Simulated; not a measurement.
Antifluorite Na₂Te was calculated with LDA (PAW).

Settings: plane-wave cutoff 520 eV, 8×8×8 k mesh, Fermi–Dirac smearing 0.01 eV, scalar-relativistic PAW data made under PBE.

Cell (relaxed at this level):

```
Na2Te
1.0
    0.00000     3.55597     3.55597
    3.55597     0.00000     3.55597
    3.55597     3.55597     0.00000
Na Te
2 1
Direct
  0.25000   0.25000   0.25000
  0.75000   0.75000   0.75000
  0.00000   0.00000   0.00000
```

Q: What does this level give for the bulk modulus, band gap and pressure derivative B′ of the bulk modulus?

A: 
* **bulk modulus**: 22.9 GPa
* **band gap**: 2.06 eV
* **pressure derivative B′ of the bulk modulus**: 4.4

Note: the volume lies 8 % below that of the published cell.

Spin–orbit coupling is not included; with these elements it can move the gap by several tenths of an eV or more.

Computed values are for the static lattice.
